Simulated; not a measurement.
Here is the system:

```xyz
2
Lattice="3.5360 0.0000 0.0000 0.0000 3.5360 0.0000 1.7680 -1.7680 2.6155" Properties=species:S:1:pos:R:3 pbc="T T T"
Be     0.0000     0.0000     0.0000
Se     3.5360     1.7680     1.3077
```

No spin polarisation.

All numbers come from PBEsol (PAW, no spin-orbit coupling). k-mesh 11×11×11 (Γ-centred); smearing 0.05 eV (Fermi–Dirac).

Problem. Predict the electron mass, pressure, band gap and gap character.

Solution. 
- Electron mass: 0.80 mₑ along k, 0.26 mₑ across (at X)
- Pressure (mean of the normal stresses, compression positive): 2.59 GPa
- Band gap: 2.20 eV
- Gap character: indirect, Γ → X

The cells carry an imposed strain or load. Effective masses come from finite differences of ±0.01 Å⁻¹. Along k means along the line from Γ to the band edge. No phonon test of stability was made. The cell was made from BeSe in the zinc blende structure (space group F-43m, No. 216) by this change: biaxial strain −2.50 %, plane normal [001], relaxed out of plane.
